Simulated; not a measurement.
The reference is NbN in the rock salt structure (space group Fm-3m, No. 225; a = 4.411 Å). Axes: x, y, z lie along the cube axes.

The values are results of plane-wave PAW DFT at the r2SCAN level (unnamed code 500 eV), no spin-orbit coupling, not measurements.

Before the change:

The shortest interatomic distance is 2.206 Å.

Perturbation: uniaxial stress, 2 GPa tension along z; all other stress components relax to zero.

Question: What does the calculation give for the shortest interatomic distance after the change?

Answer: The shortest interatomic distance is nearly the same (2.206 Å against 2.204 Å).

Load acts through the strain it causes; cell and atoms are relaxed under it. Beyond what the load breaks, stability against distortions was not tested. The final runs are not spin-polarised.
